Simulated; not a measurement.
A 49-atom cell of Si interstitial in TiSi2 (Fddd), charge 0, off equilibrium (a step of a relaxation). Calculation: PBE, PAW (plane waves to 420 eV). 4×5×4 shifted k-points, no spin polarisation. The relaxation began from host sites. No random moves were made, so the site's symmetry is held. Other starts of this defect can end lower.

```
49
Lattice="9.612 0.000 0.000 0.000 8.268 0.000 0.000 0.000 8.562" Properties=species:S:1:pos:R:3 pbc="T T T"
Ti     0.000     0.000     4.139
Ti     0.000     4.134    -0.031
Ti     1.226     2.119     6.387
Ti     1.189     6.182     2.103
Ti     2.363    -0.066    -0.009
Ti     2.398     4.135     4.283
Ti     3.686     2.160     2.192
Ti     3.591     6.221     6.434
Si    -0.215     1.624    -0.290
Si     0.004     2.798     4.262
Si    -0.004     5.470     4.262
Si     0.215     6.644    -0.290
Si     1.588     0.938     2.367
Si     1.203     3.452     2.115
Si     1.217     4.878     6.399
Si     1.237     7.649     6.292
Si     2.576     1.412     4.417
Si     2.411     2.756     0.004
Si     2.470     5.409     0.003
Si     2.418     6.909     4.240
Si     3.649     0.696     6.501
Si     3.611     3.416     6.434
Si     3.596     4.858     2.161
Si     3.643     7.542     2.142
Ti     4.806     0.000     4.321
Ti     4.806     4.134     0.012
Ti     6.022     2.047     6.434
Ti     5.926     6.108     2.192
Ti     7.249     0.066    -0.009
Ti     7.214     4.133     4.283
Ti     8.423     2.086     2.103
Ti     8.387     6.149     6.387
Si     4.816     1.366     0.027
Si     4.859     2.823     4.326
Si     4.753     5.445     4.326
Si     4.796     6.902     0.027
Si     5.969     0.726     2.142
Si     6.016     3.410     2.161
Si     6.002     4.852     6.434
Si     5.963     7.572     6.501
Si     7.194     1.359     4.240
Si     7.142     2.859     0.003
Si     7.202     5.512     0.004
Si     7.036     6.856     4.417
Si     8.375     0.619     6.292
Si     8.395     3.390     6.399
Si     8.410     4.816     2.115
Si     8.024     7.330     2.367
Si     0.000     0.000     1.202
```

Question: Which atoms (counted from 1) feel the largest forces, and how much energy is released by the end of this relaxation?

Answer: 
| atom | Fx | Fy | Fz | size (eV/Å) |
|---|---|---|---|---|
| Si12 | -0.01 | -0.59 | -0.51 | 0.78 |
| Si9 | 0.01 | 0.59 | -0.51 | 0.78 |
| Ti7 | -0.33 | -0.51 | -0.48 | 0.77 |
| Ti28 | 0.33 | 0.51 | -0.48 | 0.77 |
| Ti29 | -0.25 | -0.57 | 0.25 | 0.67 |
| Ti5 | 0.25 | 0.57 | 0.25 | 0.67 |
Relaxation lowers the energy by 0.16 eV.
